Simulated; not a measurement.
## Uncharged defects in W (bcc)

Each row is a formation energy against the perfect crystal and the reservoirs in brackets; V_X is an empty X site, X_Y an X atom on a Y site, X_i an atom off the sites. Values in eV.

All numbers come from an electronic-structure code, plane waves with PAW, its PAW set soft_1, cutoff 420 eV, 500 eV for r2SCAN. The structures are at rest with PBE, within the held lattices; other levels are single points on them. Neutral cells; Fermi-Dirac smearing of at most 0.10 eV in the solids, energies taken to zero width. The lattices are those relaxed with PBE, so at other levels the solids can be strained, which adds to the spread. Larger cells are relaxed from a start prepared with the learned potential CHGNet, on a coarser mesh till forces fall under 0.03 eV/Å, which some starts already meet. A dispersion term (D3(BJ), or D4 for r2SCAN) was computed beside these levels and is taken off wherever the name lacks it. Space groups of crystals are read within 0.01 Å. Static lattices, no vibrational contributions. No structure search was made; lower ones may exist. The runs are scalar-relativistic, without spin-orbit coupling. No Hubbard U is applied. No correction for cell size. For some rows: mesh and cell size may move defect energies by 0.1 eV or more. For some rows: the cell is small for its defects, so this is an ordered compound on the host's lattice rather than an isolated defect. For some rows a cell is symmetric and got no random move, so less symmetric positions weren't tried.

```json
[
 {"system": "Cu_W (64 sites; Cu (fcc))", "PBE": "1.41", "r2SCAN": "1.61"},
 {"system": "Re_W (64 sites; Re (hcp))", "PBE": "0.18", "r2SCAN": "0.14"},
 {"system": "2 O_i (16 sites; O_i amid 4 W; O_i amid 4 W; 4.5 Å apart; O2 (gas))", "PBE": "2.13", "r2SCAN": "[?]"},
 {"system": "Al_W (64 sites; Al (fcc))", "PBE": "0.01", "r2SCAN": "-0.03"},
 {"system": "Zn_W (64 sites; Zn (hcp))", "PBE": "1.08", "r2SCAN": "1.13"},
 {"system": "Sn_W (64 sites; Sn (white tin))", "PBE": "1.74", "r2SCAN": "[?]"},
 {"system": "V_W (54 sites; V_W amid 8 W)", "PBE": "3.33", "r2SCAN": "3.83"},
 {"system": "Zr_W (64 sites; Zr (hcp))", "PBE": "0.05", "r2SCAN": "0.06"}
]
```

Problem. Some entries are withheld; supply them.

Solution. 
- 2 O_i (16 sites; O_i amid 4 W; O_i amid 4 W; 4.5 Å apart; O2 (gas)), r2SCAN: 1.58
- Sn_W (64 sites; Sn (white tin)), r2SCAN: 1.53
